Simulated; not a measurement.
# Worked example: self-consistent single point of LiBeSb (P6_3mc, 6 atoms in the cell) in the unnamed code

Method of the run: r2SCAN, default PAW files made with PBE (plane waves; the unnamed code).

The input file:

Unnamed-code input:
```yaml
crystal:
  lattice:
    - [4.15400000, 0.00000000, 0.00000000]
    - [-2.07700000, 3.59747000, 0.00000000]
    - [0.00000000, 0.00000000, 6.73900000]
  atoms:
    - { symbol: Be, position: [0.33333300, 0.66666700, 0.00000000] }
    - { symbol: Be, position: [0.66666700, 0.33333300, 0.50000000] }
    - { symbol: Li, position: [0.00000000, 0.00000000, 0.15900000] }
    - { symbol: Li, position: [0.00000000, 0.00000000, 0.65900000] }
    - { symbol: Sb, position: [0.33333300, 0.66666700, 0.39100000] }
    - { symbol: Sb, position: [0.66666700, 0.33333300, 0.89100000] }
basis:
  ecutwfc: 500.0
kpoints:
  mp_grid: { grid: [9, 9, 5] }
hamiltonian:
  xc: r2scan
  pseudopotentials: { kind: paw }
scf:
  occupations: { method: fermi_dirac, width: 0.1 }
output:
  forces: true
  eigenvalues: true
  stress: true
```

Output (repeated stretches shortened):

```
WARN the atoms were moved onto the symmetric positions of the space group found under crystal.symmetry.tolerance 1.0e-5 (fractional …
WARN dft: RAYON_NUM_THREADS=1 ignored (pool sized by the plan → 1); use --threads N
Pseudopotentials: kind: paw
Pseudopotential: Be, paw, valence charge 2
Pseudopotential: Li, paw, valence charge 3
Pseudopotential: Sb, paw, valence charge 15
Crystal: 6 atoms, lattice volume = 100.707 Å³
Basis set: ecut = 500 eV, 2551 PW (Γ), exchange–correlation on 128×128×200 points (64 copies of the dense FFT grid, shifted against one another)
Bands: 26, of which v1, the nominal top of the filled ones, is band 20 counted from 1 (19 counted from 0)
Symmetry: 12 space group operations
Space group: P63mc (ITA 186), of the structure as read, at distance tolerance 4.7e-5 Å
k-points: 36 of 405 (time reversal used)
PAW frozen core: Be, regenerated for the run's functional
PAW frozen core: Sb, regenerated for the run's functional
Initial density: superposition of atomic densities (neutral atoms: chi_scale 0, normalization atom), corrected by the library's trained network
Initial wavefunctions: pseudopotential atomic-orbital guess
Eigensolver: davidson
Functional: x = r2scan, c = r2scan; τ floored in thin density (d = 2e-4 eV/Å³)
SCF iter   1: F=—  HF=-13597.068696 eV  |F-HF|=—  |Δ(HF+E_count)|=         —  Δρ=4.67e-3  dr2=2.40e-2  dr2_τ=3.77e-2  ethr=1.77e-3  ⟨swp⟩=8.3  Hψ=5096  notcnv=0  defer=1
all-band conjugate gradients solve this SCF's bands
preconditioner: auto → Resta (q_TF=auto, 2.339 Å⁻¹)
SCF iter   2: F=—  HF=-13597.147720 eV  |F-HF|=—  |Δ(HF+E_count)|=   7.90e-2  Δρ=2.40e-3  dr2=6.11e-3  dr2_τ=7.63e-5  ethr=6.00e-5  ⟨swp⟩=2.0  Hψ=2156  notcnv=0  defer=4
SCF iter   3: F=—  HF=-13597.148392 eV  |F-HF|=—  |Δ(HF+E_count)|=   6.72e-4  Δρ=8.28e-4  dr2=6.67e-4  dr2_τ=2.63e-5  ethr=1.53e-5  ⟨swp⟩=2.3  Hψ=1160  notcnv=0  defer=4
SCF iter   4: F=—  HF=-13597.148412 eV  |F-HF|=—  |Δ(HF+E_count)|=   2.02e-5  Δρ=1.33e-4  dr2=2.07e-5  dr2_τ=5.73e-7  ethr=1.67e-6  ⟨swp⟩=2.0  Hψ=1220  notcnv=0  defer=4
SCF iter   5: F=—  HF=-13597.148426 eV  |F-HF|=—  |Δ(HF+E_count)|=   1.41e-5  Δρ=4.36e-5  dr2=2.55e-6  dr2_τ=3.12e-8  ethr=5.17e-8  ⟨swp⟩=2.0  Hψ=1652  notcnv=0  defer=4
SCF iter   6: F=-13597.148427 eV  HF=-13597.148427 eV  |F-HF|=1.49e-8  |Δ(HF+E_count)|=   7.87e-7  Δρ=6.63e-6  dr2=4.69e-8  dr2_τ=2.33e-9  ethr=2.50e-10  ⟨swp⟩=4.9  Hψ=4226  notcnv=0
SCF 1 converged in 6 iterations: F = -13597.148427 eV  dr2 = 4.69e-8
SCF converged after 6 iterations
Free energy (F): -13597.148427 eV
Harris-Foulkes:  -13597.148427 eV  (|F-HF|=1.49e-8)
Internal energy: -13597.148117 eV  (E = F + TS)
E sigma→0 (E₀):  -13597.148272 eV
Entropy (-TS):   -0.000310 eV (-0.052 meV/atom)
Fermi energy:    8.821931 eV
--- Per-component energies (eV) ---
  E_band       = -537.376654
  E_kinetic    = 497.649950
  E_local      = -3639.651903  (includes V_loc(G=0)·N_el)
  E_nonlocal   = 671.103713
  E_hartree    = 1626.296957
  E_xc         = -313.365477
  E_vxc        = -279.743401  (∫ρ·V_xc dr)
  E_paw        = -9373.825256  (= ΣΔE_a)
  E_vpaw       = -1056.651099  (= ΣTr[D̂ρ^β])
  E_aug_tail   = -0.000208  (compensation charges beyond the density's cutoff)
  E_vtau       = 17.320170  (kinetic-family band-sum trace: ∫τ·v_τ [+ j·A + Jᵃ·Aᵃ] dr)
  E_ewald      = -3066.343911
  E_core_change = 0.988020  (= ΣΔE_core)
  E_smearing   = -0.000310  (= −TS)
  E_closure    = -0.000000  (closes the sum)
  Σ components = -13597.148427   (vs F -13597.148427, Δ=0.00e0)
--- Forces (eV/Å), atoms counted from 1 ---
  atom   1  Be     0.00000000    -0.00000000     0.21254470
  atom   2  Be     0.00000000     0.00000000     0.21254470
  atom   3  Li    -0.00000000    -0.00000000    -0.02540764
  atom   4  Li     0.00000000    -0.00000000    -0.02540764
  atom   5  Sb    -0.00000000     0.00000000    -0.18707673
  atom   6  Sb     0.00000000    -0.00000000    -0.18707673
  max |Σ_I F_I| component: 1.21e-4 eV/Å
--- Stress (GPa, compression-positive) ---
        0.408365       0.000000       0.000000
        0.000000       0.408365       0.000000
        0.000000       0.000000       0.777045
  P = ⅓ Tr σ = 0.5313 GPa (5.313 kbar)
  The stress holds the Pulay correction. Without it, at fixed plane waves, as pw.x and ABINIT print it: P = 0.5238 GPa
--- Band table (eV; the first three rows and the last of 36) ---
  k-point 0: bands = ["-40.4149", "-40.4128", "-21.2619", "-21.2619", "-21.2586", "-21.2586", "-21.2529", "-21.2503", "-21.2381", "-21.2381", "-21.2334", "-21.2334", "-3.7396", "-2.1307", "2.1545", "6.7498", "6.7498", "8.1280", "8.1280", "8.4759", [...]
  k-point 1: bands = ["-40.4147", "-40.4130", "-21.2616", "-21.2616", "-21.2590", "-21.2590", "-21.2526", "-21.2505", "-21.2376", "-21.2376", "-21.2338", "-21.2338", "-3.6347", "-2.3739", "2.6434", "6.8509", "6.8509", "7.2937", "7.9488", "7.9488", [...]
  k-point 2: bands = ["-40.4142", "-40.4136", "-21.2609", "-21.2609", "-21.2599", "-21.2599", "-21.2520", "-21.2512", "-21.2364", "-21.2364", "-21.2349", "-21.2349", "-3.3305", "-2.8694", "3.8658", "5.4973", "7.1368", "7.1368", "7.5469", "7.5469", [...]
  k-point 35: bands = ["-40.4138", "-40.4132", "-21.2584", "-21.2584", "-21.2572", "-21.2556", "-21.2455", "-21.2455", "-21.2356", "-21.2342", "-21.2342", "-21.2341", "-1.5928", "-1.5928", "2.4634", "2.4634", "3.3868", "3.7701", "6.3849", "6.3849", [...]
```

The run converged in 6 iterations.

The starting cell comes from a database of published, mostly measured structures (it also holds non-ambient and calculated ones), without a prior relaxation at this level. Spin-orbit coupling is off. The unnamed code's pressure includes its estimate of the finite-basis (Pulay) stress.
